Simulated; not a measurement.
## Sensitivity of a calculation on a (100) slab of SnSb (cut from a parent of space group no. 225; 8 atoms in the cell) to its settings

```xyz
8
Lattice="4.3346 0.0000 0.0000 -4.3346 4.3346 0.0000 0.0000 0.0000 23.1950" Properties=species:S:1:pos:R:3 pbc="T T T"
Sb     0.0000     0.0000     7.0000
Sb    -2.1673     2.1673    10.0650
Sb     0.0000     0.0000    13.1300
Sb    -2.1673     2.1673    16.1950
Sn     0.0000     0.0000    10.0650
Sn    -2.1673     2.1673     7.0000
Sn     0.0000     0.0000    16.1950
Sn    -2.1673     2.1673    13.1300
```

Base run A: PBE, self-consistent single point.

Its settings: kpoints.mp_grid.grid = 7 7 1; hamiltonian.xc = pbe; hamiltonian.pseudopotentials = {kind: paw} (the program's default PAW files); scf.occupations.method = fermi_dirac; scf.occupations.width = 0.1 eV.

The starting cell comes from a database of published, mostly measured structures (it also holds non-ambient and calculated ones), without a prior relaxation at this level. The slab is cut from that crystal, and its faces are unrelaxed.

ΔF is the free energy per atom less that of run A. 

```tsv
run	change	ΔF (meV/atom)	largest force (eV/Å)	k-points	valence electrons
A	base	0.00	0.354	10	116
B	kpoints.mp_grid.grid: 7 7 1 → 21 21 1	-3.8	0.359	66	116
C	scf.occupations.method: fermi_dirac → gaussian	10.3	0.388	10	116
D	3 x 1 x 1 supercell, mesh divided and rounded up; kpoints.mp_grid.grid: 7 7 1 → 3 7 1	-1.84	0.352	11	348
E	efield.axis: default → 3; efield.dipole_correction: default → true	0.00	0.354	10	116
F	crystal.symmetry.detect: default → false	0.00	0.354	25	116
G	scf.mixing.algorithm: default (the program chose MSR1) → anderson	0.00	0.354	10	116
H	basis.precision: default → f64	0.00	0.354	10	116
```

Run D against A: The free energy drops by 1.8 meV/atom and the largest force moves little (0.354 to 0.352 eV/Å). The supercell repeats the same slab, so this is an effect of the k-mesh and not of cell size: 3 points along the tripled axis match 9 in the small cell, where run A has 7.

Run C against A: The free energy rises by 10.3 meV/atom and the largest force goes from 0.354 to 0.388 eV/Å.

Keys are those of the program.
